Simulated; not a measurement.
**N on the 1x1 (0001) surface of Ti3Al (cut with top plane Al + 3 Ti), one in a 1x1 cell, started at the site 'top Ti'**

Host crystal: Ti3Al, a metal or without a clear band gap (PBE).

Level of theory: r2SCAN, at the PBE geometry and the start's symmetry (plane waves to 500 eV, PAW).

Slab: 17 atoms, 7.1 Å thick at the start under the adsorbate (thin: gaps and levels are the slab's own); k 6x6x1, smearing 0.1 eV, dipole-corrected; single point; on the structure that PBE left under its start's symmetry; bottom two layers held fixed; spin-polarised (started with a moment on N only), no spin-orbit, no U, no dispersion correction. The program's check for a lower electronic state was not made. At the end it is bonded to 3 Ti. In PBE it is, or lies within 0.03 eV of, the lowest of the starts that converged; the order may differ at this level.

| Quantity | Value |
|---|---|
| adsorption energy against ½ N2(g) at the same level | -3.59 eV |
| work function of the top face | 4.59 eV |
| change of the work function | 0.23 eV |
| change of the step from the bottom to the top vacuum level, against the clean slab | 0.15 eV |
| height of the binding atom over the mean of the host atoms within 0.3 Å of the top one | 0.900 Å |
| magnetic moment of the cell | 2.94 μB, mainly on the slab's bare bottom face (0.95 μB on each of its three Ti, with smaller moments of alternating sign in the layers above); N carries only 0.04 μB |
| nearest host atoms of the binding atom | Ti at 1.89 Å, Ti at 1.89 Å, Ti at 1.89 Å |
| caution | the clean host was not checked against rearrangement in a larger or rattled cell |
| note | in the relaxation the adsorbate left its starting site by 1.6 Å |
| cost | very roughly 30 core-minutes |

A negative adsorption energy means that the adsorbate is more stable on the surface than in its reference.
